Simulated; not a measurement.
A run: Al2CdS4 with a change (tensor shear ε_xz = +1.20 %); Kohn–Sham DFT with the PBEsol functional, run with PAW and 420 eV plane waves, without spin-orbit coupling.

Input:

Input:
```yaml
crystal:
  lattice:
    - [-2.6997088469, 2.7606315067, 5.0437607403]
    - [2.8215541665, -2.7606315067, 5.1100158965]
    - [2.6997088469, 2.7606315067, -5.0437607403]
  atoms:
    - { symbol: Al, position: [0.5, 0.5, 0] }
    - { symbol: Al, position: [0.25, 0.75, 0.5] }
    - { symbol: Cd, position: [0, 0, 0] }
    - { symbol: S, position: [0.4041730968, 0.8639347335, 0.9960313303] }
    - { symbol: S, position: [0.8679034032, 0.4081417665, 0.0039686697] }
    - { symbol: S, position: [0.1360652665, 0.1320965968, 0.5402383633] }
    - { symbol: S, position: [0.5918582335, 0.5958269032, 0.4597616367] }
basis: { ecutwfc: 420, ecutrho_ratio: 4, xc_grid: 2, fft_grid_basis: typed }
kpoints: { mp_grid: { grid: [9, 9, 9] } }
hamiltonian:
  xc: pbesol
  dispersion: none
  pseudopotentials: { kind: paw }
scf: { occupations: { method: fermi_dirac, width: 0.05 }, convergence: { dr2_threshold: 0.0000000007 } }
relax: { f_tol: 0.005, max_steps: 50 }
output: { forces: true, stress: true }
checkpoint: { write: state.ck, write_every: 1000 }
```

Output (explanatory and most iteration lines left out):

```
Relaxation: its limit of steps is 50 (relax.max_steps)
Pseudopotential: Al, paw, valence charge 3
Pseudopotential: Cd, paw, valence charge 20
Pseudopotential: S, paw, valence charge 6
Crystal: 7 atoms, lattice volume = 154.743 Å³
Basis set: ecut = 420 eV, 3003 PW (Γ), exchange–correlation on 90×90×90 points (8 copies of the dense FFT grid, shifted against one another)
Bands: 32, of which v1, the nominal top of the filled ones, is band 25 counted from 1 (24 counted from 0)
Symmetry: 1 space group operations
Space group: P1 (ITA 1), of the structure as read, at distance tolerance 5.4e-5 Å
k-points: 365 of 729 (time reversal used)
Functional: x = pbesol(κ = 0.804, μ = 0.12345679012345678), c = pbesol(β = 0.046)
SCF iter   1: F=—  HF=-12779.489682 eV  |F-HF|=—  |Δ(HF+E_count)|=         —  Δρ=4.04e-3  dr2=3.72e-2  ethr=1.77e-3  ⟨swp⟩=7.5  Hψ=56562  notcnv=0  defer=1
SCF iter   2: F=—  HF=-12779.481207 eV  |F-HF|=—  |Δ(HF+E_count)|=   8.47e-3  Δρ=1.64e-3  dr2=6.58e-3  ethr=7.44e-5  ⟨swp⟩=2.1  Hψ=22286  notcnv=0  defer=6
SCF 1 converged in 9 iterations: F = -12779.480176 eV  dr2 = 1.01e-10
relax step   1: F+E_penalty+E_count = -12779.48017555 eV  Δ(F+E_penalty+E_count) = +0.000e0 eV  max|allowed force component| = 2.589e-1 eV/Å  Δτ_max = 0.0000 Å  (9 SCF iters, accepted)
Crystal: 7 atoms, lattice volume = 154.743 Å³
SCF iter   1: F=—  HF=-12779.488589 eV  |F-HF|=—  |Δ(HF+E_count)|=         —  Δρ=1.20e-3  dr2=1.84e-3  ethr=3.25e-6  ⟨swp⟩=2.0  Hψ=38440  notcnv=0  defer=599
SCF iter   2: F=—  HF=-12779.488080 eV  |F-HF|=—  |Δ(HF+E_count)|=   5.09e-4  Δρ=5.70e-4  dr2=3.94e-4  ethr=3.25e-6  ⟨swp⟩=2.0  Hψ=12906  notcnv=0  defer=599
SCF 2 converged in 8 iterations: F = -12779.488074 eV  dr2 = 8.38e-11
relax step   2: F+E_penalty+E_count = -12779.48807367 eV  Δ(F+E_penalty+E_count) = -7.898e-3 eV  max|allowed force component| = 1.401e-1 eV/Å  Δτ_max = 0.0169 Å  (8 SCF iters, accepted)
Crystal: 7 atoms, lattice volume = 154.743 Å³
SCF iter   1: F=—  HF=-12779.489736 eV  |F-HF|=—  |Δ(HF+E_count)|=         —  Δρ=1.53e-3  dr2=2.33e-3  ethr=8.14e-5  ⟨swp⟩=3.2  Hψ=29717  notcnv=0  defer=602
SCF iter   2: F=—  HF=-12779.489167 eV  |F-HF|=—  |Δ(HF+E_count)|=   5.69e-4  Δρ=7.51e-4  dr2=5.04e-4  ethr=4.65e-6  ⟨swp⟩=2.0  Hψ=16425  notcnv=0  defer=602
SCF 3 converged in 7 iterations: F = -12779.489172 eV  dr2 = 5.02e-10
relax step   3: F+E_penalty+E_count = -12779.48917173 eV  Δ(F+E_penalty+E_count) = -1.098e-3 eV  max|allowed force component| = 4.935e-2 eV/Å  Δτ_max = 0.0235 Å  (7 SCF iters, accepted)
Crystal: 7 atoms, lattice volume = 154.743 Å³
SCF iter   1: F=—  HF=-12779.490419 eV  |F-HF|=—  |Δ(HF+E_count)|=         —  Δρ=9.47e-4  dr2=8.43e-4  ethr=1.81e-5  ⟨swp⟩=3.0  Hψ=29219  notcnv=0  defer=592
SCF iter   2: F=—  HF=-12779.490215 eV  |F-HF|=—  |Δ(HF+E_count)|=   2.04e-4  Δρ=4.61e-4  dr2=1.83e-4  ethr=1.69e-6  ⟨swp⟩=2.0  Hψ=16425  notcnv=0  defer=592
SCF 4 converged in 8 iterations: F = -12779.490275 eV  dr2 = 6.11e-11
relax step   4: F+E_penalty+E_count = -12779.49027459 eV  Δ(F+E_penalty+E_count) = -1.103e-3 eV  max|allowed force component| = 9.963e-3 eV/Å  Δτ_max = 0.0158 Å  (8 SCF iters, accepted)
Crystal: 7 atoms, lattice volume = 154.743 Å³
SCF iter   1: F=—  HF=-12779.490198 eV  |F-HF|=—  |Δ(HF+E_count)|=         —  Δρ=8.86e-5  dr2=1.03e-5  ethr=1.48e-7  ⟨swp⟩=2.0  Hψ=25199  notcnv=0  defer=591
SCF iter   2: F=—  HF=-12779.490211 eV  |F-HF|=—  |Δ(HF+E_count)|=   1.29e-5  Δρ=4.08e-5  dr2=1.81e-6  ethr=2.07e-8  ⟨swp⟩=2.0  Hψ=16423  notcnv=0  defer=591
SCF 5 converged in 5 iterations: F = -12779.490287 eV  dr2 = 4.52e-10
relax step   5: F+E_penalty+E_count = -12779.49028746 eV  Δ(F+E_penalty+E_count) = -1.287e-5 eV  max|allowed force component| = 2.341e-3 eV/Å  Δτ_max = 0.0016 Å  (5 SCF iters, accepted)
SCF converged after 5 iterations
Free energy (F): -12779.490287 eV
Internal energy: -12779.490287 eV  (E = F + TS)
E sigma→0 (E₀):  -12779.490287 eV
Fermi energy:    6.071398 eV
--- Forces (eV/Å), atoms counted from 1 ---
  atom   1  Al     0.00066643    -0.00040586     0.00001577
  atom   2  Al     0.00154910     0.00234230     0.00007665
  atom   3  Cd    -0.00196029    -0.00020048    -0.00053317
  atom   4  S     -0.00036942    -0.00084663    -0.00043833
  atom   5  S     -0.00000149    -0.00092472     0.00054829
  atom   6  S      0.00001151    -0.00016744    -0.00088694
  atom   7  S      0.00010043     0.00021161     0.00121895
--- Stress (GPa, compression-positive) ---
        0.022224      -0.007023      -0.797121
       -0.007018       0.001200       0.000339
       -0.797123       0.000341       0.004890
  P = ⅓ Tr σ = 0.0094 GPa (0.094 kbar)
--- Relaxed structure (5 steps of the walk, 5 accepted, 0 SCFs on fresh bases) ---
  atoms:
    - { symbol: Al, position: [0.4987940718603158, 0.4981760960336426, -0.0030549945066502774] }
    - { symbol: Al, position: [0.24917855115374243, 0.749991763986635, 0.49920849784011156] }
    - { symbol: Cd, position: [-0.00452404072498103, 0.0036086167023361994, -0.0008702453229051836] }
    - { symbol: S, position: [0.4025387368355824, 0.8605834719894023, 0.9952774427255581] }
    - { symbol: S, position: [0.8705123905114212, 0.4088866417726874, 0.003229271321386286] }
    - { symbol: S, position: [0.13817049951737767, 0.131693951471847, 0.5433122856326543] }
    - { symbol: S, position: [0.5953297908465418, 0.5970594580434501, 0.4628977423098455] }
```

The cells carry an imposed strain or load. No phonon test of stability was made. The cell was made from Al2CdS4 (space group I-4, No. 82) by this change: tensor shear ε_xz = +1.20 %.
